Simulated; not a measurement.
Consider ZnSiP$_{2}$ in the chalcopyrite structure (space group I-42d, No. 122; a = 5.353 Å, c = 10.446 Å). Axes: x, y, z lie along a, b, c of the conventional cell.

Now apply this change: biaxial strain +1.13 %, plane normal [001], relaxed out of plane (Cartesian); in-plane vectors clamped, the third vector and the atoms free.

Levels (PAW, earlier PAW set): PBEsol (420 eV, no spin-orbit coupling); PBEsol+SOC (420 eV, spin-orbit coupling included).

The geometry is relaxed with PBEsol.

- PBEsol valence-band top at Γ = 0.00, -0.22, -0.22 eV
- PBEsol hole mass = 0.16 mₑ out of plane, 0.36 mₑ in plane (at Γ)
- PBEsol gap character = direct at Γ
- PBEsol band gap = 1.03 eV

**Question.** How does going to PBEsol+SOC change the valence-band top at Γ, hole mass, gap character and band gap?

**Answer.** The valence-band top at Γ (three highest Kramers pairs, from the VBM) changes from 0.00, -0.22, -0.22 eV to 0.00, -0.20, -0.25 eV; the hole mass is still 0.16 mₑ out of plane, 0.36 mₑ in plane (at Γ); the gap character remains direct at Γ; the band gap remains 1.03 eV.

Single points use the geometry relaxed with PBEsol. Differences between runs with and without spin-orbit coupling are approximate. Effective masses come from finite differences of ±0.01 Å⁻¹. No phonon test of stability was made.
